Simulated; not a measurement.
SiC (zinc blende, 3C), cut as sphere centred on a tetrahedral void, 66 atoms under the ending, 1.10 nm across, dimers on {100} faces; the ending is 40 hydrogen atoms, and the particle is silicon-rich (Si19C14H20 in lowest terms)

All values below come from PBE (plane waves to 420 eV, PAW).

k-points: zone centre alone; occupations: Fermi-Dirac, 0.020 eV; spin polarisation not allowed. Scalar-relativistic, no spin-orbit coupling.

 The relaxation kept the symmetry of its start, so a lower minimum of less symmetry isn't excluded.

Levels round the gap, from the highest filled one. The participation number counts the atoms that a level spreads over, the last column its weight on the outer atoms and the ending.

| level | E (eV) | participation number | weight |
|---|---|---|---|
| filled, level 145 | -0.32 | 70 | 0.80 |
| filled, level 146 | -0.32 | 70 | 0.80 |
| filled, level 147 | -0.32 | 70 | 0.80 |
| filled, level 148 | -0.29 | 85 | 0.68 |
| filled, level 149 | -0.29 | 85 | 0.68 |
| filled, level 150 | -0.29 | 85 | 0.68 |
| filled, level 151 | 0.00 | 67 | 0.77 |
| filled, level 152 | 0.00 | 67 | 0.77 |
| empty, level 153 | [?] | 75 | 0.86 |
| empty, level 154 | 3.17 | 74 | 0.56 |
| empty, level 155 | 3.17 | 74 | 0.56 |
| empty, level 156 | 3.17 | 74 | 0.56 |
| empty, level 157 | 3.67 | 94 | 0.72 |
| empty, level 158 | 3.67 | 94 | 0.72 |
| empty, level 159 | 4.09 | 84 | 0.86 |
| empty, level 160 | 4.09 | 84 | 0.86 |

**Question.** The energy of the lowest empty level is withheld; estimate it.

**Answer.** 
- empty, level 153, E (eV): 3.01
